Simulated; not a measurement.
Base system: Pd in the fcc (Cu type) structure (space group Fm-3m, No. 225; a = 3.9453 Å; relaxed with 0.1 eV smearing).

Structures relaxed with plane-wave PAW DFT at the PBE level (unnamed code 420 eV), no SOC, earlier PAW set.

Base:

Simulated powder pattern, Cu Kα1, λ = 1.54056 Å (kinematic, ideal powder, no thermal factors, no anomalous dispersion; the 8 strongest lines at most, above 2 %, up to 2θ = 90°):

```json
[
 {"2θ (°)": "39.53", "I/Imax (%)": "100", "hkl": "(111)"},
 {"2θ (°)": "45.97", "I/Imax (%)": "48", "hkl": "(200)"},
 {"2θ (°)": "67.04", "I/Imax (%)": "29", "hkl": "(220)"},
 {"2θ (°)": "80.71", "I/Imax (%)": "34", "hkl": "(311)"},
 {"2θ (°)": "85.11", "I/Imax (%)": "10", "hkl": "(222)"}
]
```

One thing is altered: every lattice vector is stretched by 2.93 %; the atoms relax in the strained cell.

After the change:

Simulated powder pattern, Cu Kα1, λ = 1.54056 Å (kinematic, ideal powder, no thermal factors, no anomalous dispersion; the 8 strongest lines at most, above 2 %, up to 2θ = 90°):

```
2θ (°)  I/Imax (%)    hkl
------  ----------  -----
38.36          100  (111)
44.59           48  (200)
64.89           29  (220)
77.97           34  (311)
82.15           10  (222)
```

The indices refer to the base's conventional cell; one index is shown for lines that coincide.

Stability against distortions was not tested. All final runs are without spin polarisation. Pd lies near a magnetic instability that expansion can trigger; it was not tested.
